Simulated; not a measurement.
```xyz
64
Lattice="11.4851 0.0010 -0.0023 0.0010 11.4577 -0.0072 -0.0023 -0.0072 11.4530" Properties=species:S:1:pos:R:3 pbc="T T T"
In     5.7944     0.0096    -0.0076
Ga     8.6594     2.8927    -0.0291
Ga     8.5908    -0.0223     2.9030
In    -0.0519     0.0419    -0.0461
Ga     2.8009     2.8797    -0.0263
In     5.7918     5.7265     0.0433
Ga     8.6225     8.5781     0.0261
In     2.9027    -0.0015     2.8941
In     5.7970     2.8684     2.8515
Ga     8.6142     5.7544     2.8432
Ga     5.8171    -0.0251     5.7321
Ga     8.6414     2.8045     5.7450
Ga     8.6338     0.0145     8.5362
Ga    -0.0653     5.6779     0.0039
In     2.8747     8.5693     0.0157
In    -0.0517     2.8845     2.8434
Ga     2.8667     5.7192     2.7906
Ga     5.8149     8.5883     2.8803
Ga    -0.0895     0.0198     5.7740
In     2.8434     2.8135     5.7475
In     5.8230     5.7535     5.6680
Ga     8.5891     8.6276     5.7025
Ga     2.8338     0.0574     8.5699
In     5.7851     2.8117     8.5873
Ga     8.6672     5.6923     8.6201
In    -0.0646     8.5716     2.8617
In    -0.0739     5.6960     5.7200
In     2.9024     8.6439     5.6926
Ga    -0.0739     2.8261     8.6115
In     2.8091     5.6675     8.6362
In     5.8222     8.6444     8.5540
In    -0.0753     8.6114     8.5872
P      7.3611     1.4541     1.4157
P      9.9541     4.3733     1.3694
P      9.9888     1.3641     4.3525
P      1.4888     1.4864     1.3747
P      4.1792     4.2634     1.4020
P      7.2528     7.2366     1.5124
P      9.9162    10.0435     1.4203
P      4.4365     1.3610     4.3869
P      7.3751     4.2765     4.2820
P      9.8803     7.1630     4.3030
P      7.2508     1.3427     7.0817
P      9.9869     4.1905     7.2288
P      9.9454     1.4945     9.9307
P      1.3828     7.0126     1.4077
P      4.4217     9.9414     1.5086
P      1.5019     4.3644     4.2212
P      4.3242     7.1631     4.1135
P      7.1633    10.0093     4.3036
P      1.2979     1.3785     7.2332
P      4.3365     4.3037     7.1466
P      7.3641     7.1585     7.1616
P      9.9544    10.0835     7.0728
P      4.1616     1.4444    10.0325
P      7.3091     4.2808    10.0267
P      9.9931     7.0908    10.1083
P      1.3055    10.1247     4.3632
P      1.4175     7.1635     7.1440
P      4.3351    10.2044     7.1579
P      1.2841     4.1946    10.0855
P      4.3510     7.1528     9.9890
P      7.3746    10.0373    10.0062
P      1.4990    10.0877     9.9440
```

The mixing enthalpy is taken against the end members in the zinc blende type, relaxed in the same cell and mesh.

Method: PBE (plane waves to 420 eV, PAW). No spin–orbit coupling; PBE gaps are too small against experiment. Its k-point mesh 2×2×2 shifted by 0.5, 0.5, 0.5, Fermi–Dirac width 0.01 eV.

Give the composition and order of this alloy cell, and its volume, bond lengths, mixing enthalpy and gap.

A 64-atom cell of (Ga,In)P started in the zinc blende structure, site fractions Ga 0.500, In 0.500, short-range order 0.00 among the nearest mixed sites of the first mixed sublattice (0 is random, a negative value favours unlike neighbours), space group P1 at the end.
The volume per atom is 23.55 Å³ and the In–P bonds (within 1.22 times the sum of covalent radii) is 2.555 Å on average, from 2.522 to 2.595 (64). The Ga–P bonds (within 1.22 times the sum of covalent radii) is 2.414 Å on average, from 2.372 to 2.461 (64) and the mixing enthalpy per site of the mixed sublattice comes out as 45 meV. The departure of the mean lattice parameter from Vegard's line is under 0.15 %, inside the noise of the relaxations and the PBE gap over the mesh and listed points off it is 0.77 eV.
